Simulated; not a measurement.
A periodic model of amorphous Sb₂₂Se₃₃: The frame is taken from the quench, at a set temperature of 300 K (mean kinetic temperature of the stretch 298 K), run with the CHGNet potential and a short-range wall. The volume is set by the preparation, not predicted. It is a model cell: composition and starting density were chosen by hand, and all elements were melted together. Levels lie close to the Fermi energy in this frame, and no moments were tried. The stretch lasted under a few ps.

```
Sb2Se3
1.0
   11.86860     0.00000     0.00000
    0.00000    11.86860     0.00000
    0.00000     0.00000    11.86860
Sb Se
22 33
Cartesian
  7.19462   8.68606   9.60998
  2.69284   8.25242   3.55025
  2.08570   5.71603   8.11624
  9.33739   4.96378   4.71720
  3.93648   3.72321  11.48229
 11.37910  11.16819   5.06276
  7.19614   1.39283   9.29338
  6.50234  10.31316   6.60057
  9.79150   8.02147   3.31477
 10.86146   4.19698   1.33814
 10.26804   2.44194   7.06349
  2.19895  10.17006   8.18157
  4.73924   5.84101   5.05215
  1.95780   2.08680   5.41635
  9.26770  10.82421   0.47406
  0.13908   7.43780  11.03883
  8.01328   5.85047  10.40057
  1.08594   0.87680   1.87149
  7.15750   2.36667   4.30944
  5.91911   8.79109   1.77192
 10.28205   8.70275   8.01531
  5.36019   1.07287   1.46983
  3.09258   3.17194   7.79522
  3.57716   7.81427   6.28859
  8.91925   9.82049   5.43628
  3.47783   5.87331   2.67566
  2.07867  11.31729   4.04637
  6.98435   7.03206   3.88726
  6.79744  11.57993  11.14672
  6.44915   3.16813   0.25987
  1.09502   0.86866   7.66886
 10.41322   1.50946   0.60493
  4.66722   2.88705   3.21867
  2.43649   8.14278   9.94423
  7.34146  11.29013   2.63255
  8.73522   8.13898   0.19494
  5.38708   0.63586   5.28875
  0.13248   6.59754   2.58389
 11.09302  10.04272  10.14580
  4.61573   4.69130   9.24850
  9.07244   3.63026   9.46426
  8.35040   4.47054   2.49029
  4.65122  11.25463   8.45270
  5.61380   6.89146  11.86455
 10.03213   1.49137   4.49693
  8.92333  11.71358   7.92624
  7.17631   4.30495   6.23364
  0.46366   8.80134   6.29239
 11.83903   4.47655   6.02653
 11.27144  10.09837   2.44892
  0.35654   4.90823  10.25285
  2.47910   1.37118  11.59399
  3.45542   9.39764   1.40542
  7.43812   6.96556   7.85529
  1.07330   3.11127   2.91997
```

Calculation: PBE-D3(BJ), scalar-relativistic without spin-orbit coupling, PAW (unnamed code default set, large-core Se) (plane waves to 420 eV). Sampling: one k-point at (1/4, 1/4, 1/4); Fermi-Dirac width 0.05 eV; no spin polarisation. One k-point is coarse where levels lie close to the Fermi energy, as here: forces can move by some tenths of an eV/Å on a denser mesh.

Q: What static pressure (without the ions' kinetic part) does the frame have on this sampling and cutoff?

A: -0.78 GPa

Q: Which atoms bear the largest forces, and how large is the r.m.s. force component?

A: Sb1 (2.26 eV/Å along [-0.36, 0.78, 0.52]), Sb4 (1.96 eV/Å along [0.19, 0.69, 0.70]), Sb18 (1.90 eV/Å along [-0.47, -0.59, -0.66]), Se42 (1.76 eV/Å along [0.15, -0.20, -0.97]), Sb5 (1.73 eV/Å along [-0.42, 0.20, 0.89]), Se55 (1.64 eV/Å along [-0.14, 0.99, 0.04]), Se44 (1.53 eV/Å along [-0.11, -0.36, -0.92]), Sb2 (1.37 eV/Å along [-0.91, -0.39, 0.12]). The r.m.s. component is 0.59 eV/Å.
